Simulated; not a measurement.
Step 3 of the relaxation of Be interstitial in wurtzite AlN, charge +1: positions (Å) and forces (eV/Å). All values below come from PBE, PAW (plane waves to 420 eV). 2×2×2 shifted k-points, spin-polarised from a moment of 1 μB. The relaxation began from the geometry relaxed at the charge before, with small random moves. Other starts of this defect can end lower.

```
97
Lattice="9.3908 0.0000 0.0000 0.0000 10.8435 0.0000 0.0000 0.0000 10.0363" Properties=species:S:1:pos:R:3:forces:R:3 pbc="T T T"
Al     0.0007     1.8211     5.0312   -0.0034   -0.0578   -0.1019
Al     0.0003     3.5875     2.4853   -0.0080    0.0328    0.0337
Al     1.6916     0.9843     2.6044   -0.0794   -0.1174    0.1597
Al     1.5679     4.5095     5.0036    0.0333    0.0208   -0.0089
N      0.0017     1.6833     1.9237    0.0015   -0.1277   -0.1787
N      0.0000     3.6049     4.3961    0.0055   -0.0679   -0.0691
N      1.5828     0.9142     4.4592   -0.0014   -0.0144    0.0103
N      1.5617     4.4811     1.8933   -0.0268   -0.0149   -0.0077
Al    -0.0021     1.7356     9.9374    0.0228    0.2522    0.0016
Al     0.0001     3.6130     7.5197    0.0034    0.0319   -0.0367
Al     1.5835     0.9151     7.4786    0.0466    0.0231   -0.1227
Al     1.5639     4.4972    10.0118    0.0548    0.0206    0.0059
N      0.0014     1.8092     6.9192   -0.0120   -0.0274    0.0644
N      0.0004     3.5852     9.4377   -0.0228   -0.0782    0.0123
N      1.6184     0.9369     9.3636   -0.0636   -0.0389   -0.0002
N      1.5652     4.5108     6.9137   -0.0179   -0.0376    0.0293
Al     0.0004     7.1814     5.0282   -0.0068   -0.0082   -0.0174
Al    -0.0002     8.8666     2.6094    0.0063    0.2070    0.0630
Al     1.5741     6.2879     2.4892    0.0175   -0.0056    0.0201
Al     1.5791     9.9308     5.0297   -0.0671    0.0309   -0.1050
N      0.0002     7.1710     1.8860    0.0040    0.0333   -0.0200
N      0.0005     9.0067     4.4633    0.0038    0.0255   -0.0061
N      1.5693     6.3135     4.3999   -0.0161    0.0112   -0.0137
N      1.4629     9.9955     1.9267   -0.0809    0.0750   -0.1382
Al    -0.0005     7.1979     9.9910   -0.0028   -0.0941    0.0610
Al    -0.0006     9.0101     7.4769    0.0040   -0.0712   -0.1185
Al     1.5699     6.3137     7.5150    0.0178   -0.0020   -0.0394
Al     1.5049     9.9748     9.9320    0.2232   -0.1767    0.0502
N     -0.0002     7.1965     6.9129    0.0028    0.0393    0.0682
N     -0.0009     8.9649     9.3629   -0.0118    0.1114    0.0175
N      1.5714     6.3033     9.4266   -0.0387    0.0216    0.0159
N      1.5688     9.9373     6.9207   -0.0301    0.0208    0.0625
Al     3.1584     1.8295     5.0269    0.0150    0.0110   -0.0209
Al     3.1507     3.6398     2.4913    0.0248    0.0278    0.0305
Al     4.6984     0.9109     2.4916   -0.0314   -0.0154    0.0221
Al     4.6963     4.5367     5.0041   -0.0072    0.0028   -0.0118
N      3.1601     1.8331     1.8865    0.0043   -0.0154   -0.0222
N      3.1389     3.6211     4.4015   -0.0252   -0.0172   -0.0192
N      4.6954     0.9050     4.3988    0.0066   -0.0282   -0.0173
N      4.6962     4.5546     1.8920   -0.0052   -0.0392   -0.0200
Al     3.1436     1.8222     9.9929    0.0861    0.0718    0.0358
Al     3.1376     3.6242     7.5121    0.0151    0.0229   -0.0139
Al     4.6951     0.9047     7.5173    0.0123   -0.0043   -0.0524
Al     4.6954     4.5433    10.0111   -0.0046    0.0189    0.0061
N      3.1497     1.8219     6.9092   -0.0172   -0.0183    0.0991
N      3.1413     3.6280     9.4241   -0.0062   -0.0470   -0.0064
N      4.6945     0.9044     9.4255    0.0095    0.0171    0.0141
N      4.6964     4.5339     6.9133   -0.0095   -0.0208    0.0141
Al     3.1284     7.2305     5.0007    0.0083   -0.0514    0.0036
Al     3.1190     9.0478     2.4863   -0.0193   -0.0340   -0.0273
Al     4.6953     6.3577     2.4877    0.0023   -0.0133    0.0289
Al     4.6944     9.9404     5.0023    0.0142    0.0252    0.0039
N      3.1098     7.2469     1.8942   -0.0088    0.0364    0.0041
N      3.1267     9.0408     4.3946   -0.0465    0.0537   -0.0453
N      4.6958     6.3391     4.3997   -0.0085    0.0312   -0.0098
N      4.6961     9.9489     1.8951   -0.0119    0.0243   -0.0012
Al     3.1192     7.2384    10.0110    0.0149   -0.0420    0.0262
Al     3.1315     9.0354     7.5202    0.0100   -0.0208   -0.0198
Al     4.6953     6.3370     7.5110    0.0044   -0.0098   -0.0194
Al     4.6936     9.9460    10.0084    0.0114   -0.0086    0.0257
N      3.1268     7.2330     6.9146   -0.0258    0.0283    0.0135
N      3.1111     9.0507     9.4396   -0.0303    0.0603    0.0099
N      4.6946     6.3496     9.4245    0.0043    0.0254    0.0230
N      4.6954     9.9393     6.9170   -0.0098    0.0093    0.0121
Al     6.2337     1.8287     5.0247   -0.0157    0.0127    0.0060
Al     6.2409     3.6384     2.4911   -0.0164    0.0499    0.0273
Al     7.7046     0.9818     2.6008    0.0578   -0.1028    0.1906
Al     7.8232     4.5091     5.0025   -0.0305    0.0326   -0.0002
N      6.2350     1.8323     1.8855   -0.0002   -0.0184   -0.0233
N      6.2528     3.6211     4.4005    0.0222   -0.0324   -0.0165
N      7.8095     0.9135     4.4570    0.0063   -0.0051    0.0092
N      7.8287     4.4819     1.8927    0.0418   -0.0332   -0.0120
Al     6.2472     1.8215     9.9928   -0.0979    0.0764    0.0032
Al     6.2539     3.6228     7.5122   -0.0172    0.0240   -0.0322
Al     7.8088     0.9139     7.4754   -0.0571    0.0299   -0.1295
Al     7.8253     4.4972    10.0106   -0.0318    0.0295    0.0129
N      6.2416     1.8210     6.9088    0.0169   -0.0176    0.0742
N      6.2487     3.6282     9.4225    0.0100   -0.0679    0.0204
N      7.7707     0.9362     9.3583    0.0698   -0.0340    0.0688
N      7.8256     4.5096     6.9132    0.0223   -0.0268    0.0281
Al     6.2626     7.2302     5.0003   -0.0022   -0.0410    0.0104
Al     6.2705     9.0463     2.4869    0.0365   -0.0135   -0.0265
Al     7.8174     6.2884     2.4876   -0.0389   -0.0051    0.0376
Al     7.8129     9.9307     5.0269    0.0456    0.0210   -0.0842
N      6.2799     7.2480     1.8939    0.0249    0.0119   -0.0015
N      6.2631     9.0408     4.3948    0.0558    0.0566   -0.0520
N      7.8219     6.3141     4.3995    0.0197    0.0018   -0.0209
N      7.9299     9.9946     1.9236    0.0802    0.0797   -0.1109
Al     6.2699     7.2398    10.0104   -0.0138   -0.0449    0.0221
Al     6.2595     9.0362     7.5194   -0.0073   -0.0285   -0.0212
Al     7.8204     6.3131     7.5144   -0.0192    0.0020   -0.0393
Al     7.8832     9.9763     9.9347   -0.1978   -0.1958    0.0231
N      6.2639     7.2330     6.9142    0.0229    0.0314    0.0159
N      6.2766     9.0521     9.4386    0.0479    0.0556    0.0173
N      7.8179     6.3040     9.4261    0.0406    0.0134    0.0220
N      7.8226     9.9366     6.9180    0.0247    0.0258    0.0672
Be     0.0053    -0.0131     1.4983   -0.0333    0.0142    0.1558
```

The cell's energy here lies 0.018 eV above the relaxed end, reached after 6 steps.
